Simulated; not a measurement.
Consider TaC in the rock salt structure (space group Fm-3m, No. 225; a = 4.4623 Å). Axes: x, y, z lie along the cube axes.

Computed with DFT with r2SCAN, PAW potentials and a 500 eV plane-wave cutoff, scalar-relativistic without spin-orbit coupling.

For the base:

| Quantity | Value |
|---|---|
| Pressure | 0.0 GPa |

One thing is altered: tensile biaxial strain of 2.28 % in the plane normal to [001], as in epitaxy on a mismatched substrate; the out-of-plane cell vector and the atoms relax.

### Question
What does the calculation give for the energy relative to the base and pressure after the change?

### Answer
The energy rises by 27 meV/atom; the pressure (mean of the normal stresses, compression positive) goes from zero to -10.8 GPa.

Without a gap, meshes like the base's 18×18×18 leave anisotropic stresses uncertain by several tenths of a GPa, and small strain energies with them. Stability against distortions was not tested. The final runs are not spin-polarised. An odd electron count without spin: TaC.
